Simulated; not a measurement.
# Response to strain in TlBiS2

Start from TlBiS₂ (space group R-3m, No. 166; a = 4.0853 Å, c = 21.6959 Å (hexagonal axes)). Axes: x lies along a and z along c of the hexagonal cell.

Strains are applied to the cell and any free atomic positions relax.

Calculations: PBEsol (plane waves to 420 eV, PAW, no spin-orbit coupling).

Notes on the quantities. energy relative to the base: free energy F; pressure: mean of the normal stresses, compression positive.

```
change                          band gap  energy relative to the base  shortest interatomic distance  pressure
------------------------------  --------  ---------------------------  -----------------------------  --------
base                             0.15 eV                   0 meV/atom                        2.830 Å   0.0 GPa
uniaxial strain ε_xx = −3.00 %      zero                +6.7 meV/atom                        2.803 Å   1.6 GPa
uniaxial strain ε_xx = −2.40 %   0.07 eV                +4.2 meV/atom                        2.808 Å  1.27 GPa
uniaxial strain ε_xx = −1.80 %   0.12 eV                +2.4 meV/atom                        2.814 Å  0.94 GPa
uniaxial strain ε_xx = −1.20 %   0.13 eV                +1.0 meV/atom                        2.819 Å  0.61 GPa
uniaxial strain ε_xx = −0.60 %   0.14 eV                +0.3 meV/atom                        2.824 Å  0.30 GPa
```

Spin-orbit coupling, missing from the scalar runs, can matter with Bi and Tl. Whether these cells are dynamically stable was not tested. The final runs are not spin-polarised. Gaps under 0.05 eV, about the width of the smearing, are given as zero. The zero or small gap of TlBiS2 can change with the level of theory.

The program is a first-principles code.
